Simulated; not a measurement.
# silicon (1 1 1) on zinc-blende CuCl (1 1 1) (film strained to the substrate, started from cuts of the bulks and a machine-learned relaxation; metallic at this level, with no gap by band count)

A periodic stack without vacuum, silicon (1 1 1) on zinc-blende CuCl (1 1 1) (film strained to the substrate, started from cuts of the bulks and a machine-learned relaxation; metallic at this level, with no gap by band count): substrate slab Cl5Cu5, film Si8, surface cells [[0, -1], [1, -1]] and [[0, -1], [1, -1]], film strained by -0.8 and -0.8 %, outermost planes Cu/Cl and Si/Si as cut, which need not be the usual terminations and can put a slab off its formula.

The start was prepared with a machine-learned potential, and the result is one local minimum, with the in-plane cell held and forces under 0.04 eV/Å; the film can end far from its bulk form.

Level of theory: PBE (plane waves to 420 eV, PAW). Spin–orbit coupling is left out; the runs are not spin-polarised; PBE gaps are too small against experiment. Its k-point mesh 7×7×1, Fermi–Dirac width 0.05 eV.

| Property | Value |
|---|---|
| interface area | 12.7 Å² |
| period | 29.21 Å |
| gaps between the outermost planes at the two interfaces | 2.11 and 0.86 Å |
| Cu–Si contacts across the interfaces within 1.22 times the sum of covalent radii | 3, mean 2.38 Å |
| Cl–Si contacts across the interfaces within 1.22 times the sum of covalent radii | 1, mean 2.25 Å |
| two interfaces | unlike, so that offsets are their mean |

```
CELL_PARAMETERS angstrom
      3.83290    -0.00071    -0.13842
      1.91605     3.32108    -0.09768
     -2.65713    -1.36336    29.33323
ATOMIC_POSITIONS crystal
  Cl 0.67439 0.31774 0.09713
  Cl 0.07887 0.70603 0.20373
  Cl 0.48716 0.09307 0.31077
  Cl 0.89975 0.48572 0.41779
  Cl 0.38158 0.72696 0.52239
  Cu 0.61864 0.27374 0.01150
  Cu 0.02674 0.66313 0.12237
  Cu 0.43116 0.05193 0.22981
  Cu 0.83890 0.43839 0.33721
  Cu 0.24495 0.84815 0.44553
  Si 0.33926 0.99626 0.59479
  Si 0.02299 0.73297 0.64295
  Si 0.38132 0.10532 0.68482
  Si 0.44057 0.15109 0.76548
  Si 0.79339 0.49791 0.79266
  Si 0.85481 0.53747 0.87393
  Si 0.20799 0.88426 0.90146
  Si 0.26378 0.92585 0.98193
```
